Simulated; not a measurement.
Input and output of a self-consistent single point for VBr2 (P3m1, 3 atoms in the cell) (unnamed code).

Level of theory: PBEsol, default PAW files made with PBE (plane waves; the unnamed code).

The change in words: lattice scaled by 0.98; kpoints.mp_grid.grid: 8 8 4 → 10 10 5. Reference geometry:
```
VBr2
1.0
    3.83503     0.00000     0.00000
   -1.91752     3.32123     0.00000
    0.00000     0.00000     6.43209
V Br
1 2
Direct
  0.00000   0.00000   0.00777
  0.33333   0.66667   0.22860
  0.66667   0.33333   0.77140
```
Moments meant for the start (each program seeds them in its own way; μB, in the order of the atoms V Br Br): 2.0 0.0 0.0.

Reference input (self-consistent single point, DFT, PBEsol, plane waves, default PAW files made with PBE): basis.ecutwfc = 30.9 Ry; kpoints.mp_grid.grid = 8 8 4; hamiltonian.xc = pbesol; hamiltonian.pseudopotentials = {kind: paw} (the program's default PAW files); magnetization.spin_polarized = true; scf.occupations.method = fermi_dirac; scf.occupations.width = 0.0037 Ry. This run's input differs from it in these lines:

Unnamed-code input:
```diff
@@ -3,5 +3,5 @@
   lattice:
-    - [3.835031, 0.000000, 0.000000]
-    - [-1.917515, 3.321234, 0.000000]
-    - [0.000000, 0.000000, 6.432089]
+    - [3.758330, 0.000000, 0.000000]
+    - [-1.879165, 3.254809, 0.000000]
+    - [0.000000, 0.000000, 6.303447]
   atoms:
@@ -14,3 +14,3 @@
   mp_grid:
-    grid: [8, 8, 4]
+    grid: [10, 10, 5]
 hamiltonian:
```

Output (repeated stretches shortened):

```
SCF iter   1: F=—  HF=-8362.036357 eV  |F-HF|=—  |Δ(HF+E_count)|=         —  Δρ=1.02e-1 (↑1.02e-1 ↓1.98e-2)  dr2=1.85e1  dr2_m=1.68e0  M=3.000 μB ∫|m|=3.398 μB  β_m=0.30  ethr=3.10e-3  ⟨swp⟩=6.4  Hψ=11152  notcnv=0
Mixer restart at iter 1: flushing history
all-band conjugate gradients solve this SCF's bands
preconditioner: auto → Resta (q_TF=auto, 2.291 Å⁻¹)
   [... lines left out ...]
SCF iter   9: F=—  HF=-8360.551958 eV  |F-HF|=—  |Δ(HF+E_count)|=   1.46e-6  Δρ=5.60e-6 (↑5.60e-6 ↓4.96e-6)  dr2=1.02e-7  dr2_m=3.48e-9  M=3.000 μB ∫|m|=3.152 μB  β_m=0.99  ethr=6.19e-9  ⟨swp⟩=2.1  Hψ=3202  notcnv=0  defer=104
SCF iter  10: F=-8360.551958 eV  HF=-8360.551958 eV  |F-HF|=1.41e-8  |Δ(HF+E_count)|=   2.47e-7  Δρ=1.71e-6 (↑1.62e-6 ↓1.71e-6)  dr2=1.00e-8  dr2_m=2.90e-11  M=3.000 μB ∫|m|=3.152 μB  ethr=3.70e-10  ⟨swp⟩=7.3  Hψ=11146  notcnv=0
SCF 1 converged in 10 iterations: F = -8360.551958 eV  dr2 = 1.00e-8
Magnetization: 3.0000 μB (15.0000 up, 12.0000 down)
Absolute magnetization: 3.1525 μB (∫|ρ↑−ρ↓|, with the PAW one-centre terms)
Spin contamination: 0.0196 ħ² per cell (⟨S²⟩ above its minimum at these occupations)
Per-site moments (μB) at R_I (Å): [(2.4975991277067937, 1.0634114220743716), (-0.01840248194572536, 1.0634114220743716), (-0.016663718331528313, 1.0857734454244803)]
Free energy (F): -8360.551958 eV
Internal energy: -8360.551949 eV  (E = F + TS)
E sigma→0 (E₀):  -8360.551954 eV
Entropy (-TS):   -0.000009 eV (-0.003 meV/atom)
Fermi energy:    7.223112 eV
--- Forces (eV/Å), atoms counted from 1 ---
  atom   1  V     -0.00000000     0.00000000    -0.32778046
  atom   2  Br     0.00000000     0.00000000     0.06534608
  atom   3  Br     0.00000000    -0.00000000     0.26235726
--- Stress (GPa, compression-positive) ---
       -0.250649       0.000000      -0.000000
        0.000000      -0.250649       0.000000
       -0.000000       0.000000      -0.536505
  P = ⅓ Tr σ = -0.3459 GPa (-3.459 kbar)
  The stress holds the Pulay correction. Without it, at fixed plane waves, as pw.x and ABINIT print it: P = -0.3683 GPa
```

The run converged in 10 iterations. Against the reference run the free energy falls by 17.2 meV/atom, the pressure goes from -2.92 to -0.35 GPa, the largest force goes from 0.612 to 0.328 eV/Å and the size of the net moment stays at 1.00 μB/atom.

The starting cell comes from a database of computed structures (which also holds hypothetical and non-ambient phases and stackings), without a prior relaxation at this level. Its lattice was rescaled by up to half a per cent. One atom was moved a little off its site on purpose. For this run, on top of that: lattice scaled by 0.98. With one magnetic atom in the cell only a parallel order is possible. The unnamed code's pressure includes its estimate of the finite-basis (Pulay) stress.
